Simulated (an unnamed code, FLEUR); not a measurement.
An unnamed-code input for a self-consistent single point of Ni3Fe (Pm-3m, 4 atoms in the cell) (DFT, PBE, plane waves, PAW files):

Unnamed-code input:
```yaml
# Ni3Fe
crystal:
  lattice:
    - [3.55000000, 0.00000000, 0.00000000]
    - [0.00000000, 3.55000000, 0.00000000]
    - [0.00000000, 0.00000000, 3.55000000]
  atoms:
    - { symbol: Fe, position: [0.00000000, 0.00000000, 0.00000000], spin: 3.0 }
    - { symbol: Ni, position: [0.00000000, 0.50000000, 0.50000000], spin: 0.5 }
    - { symbol: Ni, position: [0.50000000, 0.00000000, 0.50000000], spin: 0.5 }
    - { symbol: Ni, position: [0.50000000, 0.50000000, 0.00000000], spin: 0.5 }
basis:
  ecutwfc: 420.0
kpoints:
  mp_grid: { grid: [8, 8, 8] }
hamiltonian:
  xc: pbe
  pseudopotentials: { paw: { folder: ./paw }, kind: paw }
magnetization:
  spin_polarized: true
scf:
  occupations: { method: fermi_dirac, width: 0.1 }
output:
  forces: true
  eigenvalues: true
  stress: true
```

Q: Translate this input to FLEUR.

A: This is the input that was run; spellings and numerical settings could be chosen otherwise.

Input of the input generator:

```
Ni3Fe FLAPW
&input film=f /
1.0000000000 0.0000000000 0.0000000000
0.0000000000 1.0000000000 0.0000000000
0.0000000000 0.0000000000 1.0000000000
6.7085277424
1.0 1.0 1.0

4
26 0.0000000000 0.0000000000 0.0000000000 : 3.00
28 0.0000000000 0.5000000000 0.5000000000 : 0.50
28 0.5000000000 0.0000000000 0.5000000000 : 0.50
28 0.5000000000 0.5000000000 0.0000000000 : 0.50

&comp jspins=2 /
&kpt div1=8 div2=8 div3=8 gamma=t /
&end /
```

```xml
<?xml version="1.0" encoding="UTF-8" standalone="no"?>
<fleurInput fleurInputVersion="0.39">
   <comment>
      Ni3Fe FLAPW                                                                                         
   </comment>
   <calculationSetup>
      <cutoffs Kmax="3.6" Gmax="10.8" GmaxXC="10.8" numbands="0"/>
      <scfLoop itmax="60" minDistance="0.00001" maxIterBroyd="40" imix="Anderson" alpha="0.05" precondParam="0.0" spinf="2.0"/>
      <coreElectrons ctail="T" frcor="F" kcrel="0" coretail_lmax="0"/>
      <xcFunctional name="pbe" relativisticCorrections="F"/>
      <magnetism jspins="2"/>
      <soc l_soc="F" theta="0.0" phi="0.0" spav="F"/>
      <expertModes spex="0" secvar="F"/>
      <geometryOptimization l_f="T" forcealpha="1.0" forcemix="BFGS" epsdisp="0.00001" epsforce="0.00001"/>
      <ldaU l_linMix="F" mixParam="0.05" spinf="1.0"/>
   </calculationSetup>
   <cell>
      <bzIntegration valenceElectrons="64.0" mode="hist" fermiSmearingEnergy="0.00367493">
         <kPointListSelection listName="default-1"/>
         <!-- k-points included here -->
         <xi:include xmlns:xi="http://www.w3.org/2001/XInclude" href="kpts.xml"> </xi:include>
      </bzIntegration>
      <!-- symmetry operations included here -->
      <xi:include xmlns:xi="http://www.w3.org/2001/XInclude" href="sym.xml"> </xi:include>
      <bulkLattice scale="1.0">
         <bravaisMatrix>
            <row-1>    6.7085277424000003     0.0000000000000000     0.0000000000000000</row-1>
            <row-2>    0.0000000000000000     6.7085277424000003     0.0000000000000000</row-2>
            <row-3>    0.0000000000000000     0.0000000000000000     6.7085277424000003</row-3>
         </bravaisMatrix>
      </bulkLattice>
   </cell>
   <atomSpecies>
      <species name="Iron (Fe) 3.000" element="Fe" atomicNumber="26">
         <mtSphere radius="2.21" gridPoints="763" logIncrement="0.016"/>
         <atomicCutoffs lmax="8" lnonsphr="6"/>
         <electronConfig flipSpins="F">
            <coreConfig>(1s1/2) (2s1/2) (2p1/2) (2p3/2)</coreConfig>
            <valenceConfig>(3s1/2) (3p1/2) (3p3/2) (4s1/2) (3d3/2) (3d5/2)</valenceConfig>
            <stateOccupation state="(3d3/2)" spinUp="1.5" spinDown="0.9"/>
            <stateOccupation state="(3d5/2)" spinUp="3.0" spinDown="0.6"/>
         </electronConfig>
         <energyParameters s="4" p="4" d="3" f="4"/>
         <lo type="SCLO" l="0" n="3" eDeriv="0"/>
         <lo type="SCLO" l="1" n="3" eDeriv="0"/>
      </species>
      <species name="Nickel (Ni.500" element="Ni" atomicNumber="28">
         <mtSphere radius="2.21" gridPoints="763" logIncrement="0.016"/>
         <atomicCutoffs lmax="8" lnonsphr="6"/>
         <electronConfig flipSpins="F">
            <coreConfig>(1s1/2) (2s1/2) (2p1/2) (2p3/2) (3s1/2)</coreConfig>
            <valenceConfig>(3p1/2) (3p3/2) (4s1/2) (3d3/2) (3d5/2)</valenceConfig>
            <stateOccupation state="(3d3/2)" spinUp="1.6" spinDown="1.6"/>
            <stateOccupation state="(3d5/2)" spinUp="2.65" spinDown="2.15"/>
         </electronConfig>
         <energyParameters s="4" p="4" d="3" f="4"/>
         <lo type="SCLO" l="1" n="3" eDeriv="0"/>
      </species>
   </atomSpecies>
   <atomGroups>
      <atomGroup species="Iron (Fe) 3.000">
         <relPos label="                   1">.0000000000 .0000000000 .0000000000</relPos>
         <force calculate="T" relaxXYZ="TTT"/>
      </atomGroup>
      <atomGroup species="Nickel (Ni.500">
         <relPos label="                   2">.0000000000 1.000/2.000 1.000/2.000</relPos>
         <relPos label="                   3">1.000/2.000 .0000000000 1.000/2.000</relPos>
         <relPos label="                   4">1.000/2.000 1.000/2.000 .0000000000</relPos>
         <force calculate="T" relaxXYZ="TTT"/>
      </atomGroup>
   </atomGroups>
   <output dos="F" band="F" slice="F">
      <checks vchk="F" cdinf="F"/>
      <bandDOS minEnergy="-.5*Htr" maxEnergy="0.5*Htr" sigma="0.015" storeEVData="T"/>
      <vacuumDOS vacdos="F" integ="F" star="F" nstars="0" locx1="0.0" locy1="0.0" locx2="0.0" locy2="0.0" nstm="0" tworkf="0.0"/>
      <unfoldingBand unfoldBand="F" supercellX="1" supercellY="1" supercellZ="1"/>
      <plotting iplot="0" polar="F">
         <plot TwoD="T" vec1="  1.0  0.0  0.0" vec2="  0.0  1.0  0.0" vec3="  0.0  0.0  1.0" zero="  0.0  0.0  0.0" file="plot"/>
      </plotting>
      <chargeDensitySlicing numkpt="0" minEigenval="0.0" maxEigenval="0.0" nnne="0" pallst="F"/>
      <specialOutput eonly="F"/>
      <magneticCircularDichroism mcd="F" energyLo="-10.0" energyUp="0.0"/>
   </output>
  <!-- We include the file relax.xml here to enable relaxations (see documentation) -->
  <xi:include xmlns:xi="http://www.w3.org/2001/XInclude" href="relax.xml"> <xi:fallback/> </xi:include>
</fleurInput>
```

Basis, cutoffs, solver keys and any potentials are the target program's own. This input uses DFT, PBE, all-electron FLAPW (FLEUR), scalar-relativistic valence. Both were run: size of the net moment 1.21 μB/atom in the unnamed code and 1.20 in FLEUR.

On the unnamed code: the starting cell has typed, rounded lattice constants, without a prior relaxation at this level. The magnetic order is the one reached from the typed start; others were not searched systematically.

On FLEUR: the starting cell has typed, rounded lattice constants, without a prior relaxation at this level. The magnetic order is the one reached from the typed start; others were not searched systematically. Values depend on the basis (sphere radii, cutoffs, local orbitals), which need not be converged.
